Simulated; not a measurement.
The (100) surface of cubic BaZrO3 in its 1x1 cell (cut with top plane 2 O + Zr, bottom plane 2 O + Zr), relaxed from an ideal cut (the real face may reconstruct), outermost plane spacing 2.11 Å in the ideal cut (one of several cuts of this face), with 1 Zr, 2 O a cell over the bulk's ratio

Method: PBE (plane waves to 420 eV, PAW).

Slab: 18 atoms, Ba3O11Zr4, 12.7 Å thick at the start; k 6x6x1, smearing 0.025 eV, dipole-corrected; all atoms relaxed; held to the start's symmetry, so lower structures may exist; no spin, no spin-orbit, no U.

```json
{
 "ionisation potential (bulk valence edge below the top vacuum level)": "5.51 eV",
 "gap_of_the_slab_on_its_k_mesh": "2.63 eV",
 "highest_filled_level_below_the_top_vacuum_level": "4.78 eV",
 "energy_released_by_relaxation": "0.31 eV",
 "cost": "roughly 4 core-minutes"
}
```
